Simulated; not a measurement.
A 80-atom cell of Zr on the In site in bixbyite In2O3, charge +1, off equilibrium (a step of a relaxation). Level of theory: PBE, PAW (plane waves to 420 eV). 2×2×2 Γ-centred k-points, no spin polarisation. The relaxation began from host sites, with small random moves.

```
80
Lattice="10.290 0.000 0.000 0.000 10.290 0.000 0.000 0.000 10.290" Properties=species:S:1:pos:R:3 pbc="T T T"
In    -0.015     2.563     4.806
In    -0.023     2.547     9.921
In     0.015     7.727     0.349
In    -0.007     7.709     5.496
In     0.340    -0.012     7.706
In     0.363     5.140     2.582
In     2.575     0.341     5.172
Zr     2.579     2.593     2.565
In     2.576     2.586     7.732
In     2.563     4.829    -0.016
In     2.571     5.503     5.145
In     2.560     7.723     2.569
In     2.566     7.726     7.726
In     2.570     9.951    -0.005
In     4.812    -0.024     2.601
In     4.798     5.147     7.743
In     5.174     2.541     0.344
In     5.144     2.593     5.499
In     5.140     7.702     4.806
In     5.145     7.742     9.949
In     5.505    -0.003     7.710
In     5.490     5.163     2.566
In     7.739     0.338     0.012
In     7.717     2.575     2.570
In     7.714     2.578     7.704
In     7.697     4.791     5.152
In     7.729     5.498    -0.010
In     7.733     7.711     2.571
In     7.717     7.711     7.717
In     7.716     9.944     5.154
In     9.964     0.010     2.602
In     9.942     5.152     7.729
O      1.166     1.584     6.346
O      1.216     3.489     1.256
O      1.128     6.742     3.927
O      1.129     8.710     9.076
O      1.290     1.200     3.485
O      1.192     3.987     8.717
O      1.213     6.270     6.738
O      1.220     9.178     1.600
O      1.582     1.216     9.182
O      1.667     3.866     3.955
O      1.603     6.352     1.132
O      1.587     9.066     6.279
O      3.478     1.294     1.172
O      3.559     3.935     6.259
O      3.573     6.378     9.157
O      3.558     9.087     4.000
O      3.941     1.161     6.730
O      3.862     3.968     1.675
O      3.918     6.275     3.548
O      3.928     9.179     8.702
O      3.947     1.665     3.895
O      3.994     3.558     9.124
O      3.988     6.720     6.354
O      4.021     8.732     1.223
O      6.288     1.577     9.084
O      6.278     3.548     3.925
O      6.275     6.723     1.220
O      6.280     8.690     6.348
O      6.342     1.140     1.596
O      6.349     4.027     6.753
O      6.349     6.292     8.718
O      6.358     9.147     3.559
O      6.735     1.209     6.281
O      6.711     3.942     1.143
O      6.737     6.351     4.004
O      6.744     9.090     9.157
O      8.704     1.210     4.011
O      8.686     3.934     9.147
O      8.697     6.346     6.281
O      8.722     9.089     1.155
O      9.079     1.135     8.681
O      9.122     4.000     3.559
O      9.098     6.275     1.599
O      9.081     9.146     6.729
O      9.167     1.612     1.219
O      9.165     3.556     6.344
O      9.162     6.746     9.088
O      9.172     8.722     3.928
```

**Question.** Which atoms (counted from 1) feel the largest forces, and how much energy is released by the end of this relaxation?

**Answer.** 
```tsv
atom	Fx	Fy	Fz	size (eV/Å)
O42	-0.11	0.69	0.56	0.89
O34	-0.70	0.11	-0.53	0.89
O37	-0.68	-0.53	0.17	0.88
O50	0.68	0.54	-0.11	0.87
O45	0.20	-0.62	-0.29	0.71
O53	0.50	-0.16	0.34	0.63
```
Relaxation lowers the energy by 0.22 eV.
